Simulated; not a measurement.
GeSiC2 (model structure, from the AlGaN2 type, P-4m2, No. 115), treated with PBE0 form with 10 % exact exchange (plane waves, PAW).

Settings: plane-wave cutoff 460 eV, 8×8×6 k mesh (along the axes of the cell as run), Fermi–Dirac smearing 0.01 eV, scalar-relativistic PAW data made under PBE.

Cell (relaxed with PBEsol):

```yaml
crystal:
  lattice:
    - [3.15581, 0.00000, 0.00000]
    - [0.00000, 3.15581, 0.00000]
    - [0.00000, 0.00000, 4.45313]
  atoms:
    - { symbol: Ge, position: [0.50000, 0.50000, 0.50000] }
    - { symbol: Si, position: [0.00000, 0.00000, 0.00000] }
    - { symbol: C, position: [0.50000, 0.00000, 0.76364] }
    - { symbol: C, position: [0.00000, 0.50000, 0.23636] }
```

**Question.** Predict the band gap and smallest direct gap on the k points sampled.

**Answer.** 
* **band gap**: 2.09 eV (on the SCF k mesh) (indirect)
* **smallest direct gap on the k points sampled**: 2.43 eV

Note: the cell keeps the symmetry of its start, so it can be a saddle point; cell and atoms aren't relaxed at this level (largest force 0.04 eV/Å, pressure 2.1 GPa).

Spin–orbit coupling is not included.

Static lattice: no zero-point or thermal effects.

Cost on a shared machine: around 4 core-minutes (rough).

A model structure was made by putting elements into a prototype or built by hand; it is no filed structure, need not be a known phase, and can be a saddle point held by its symmetry.
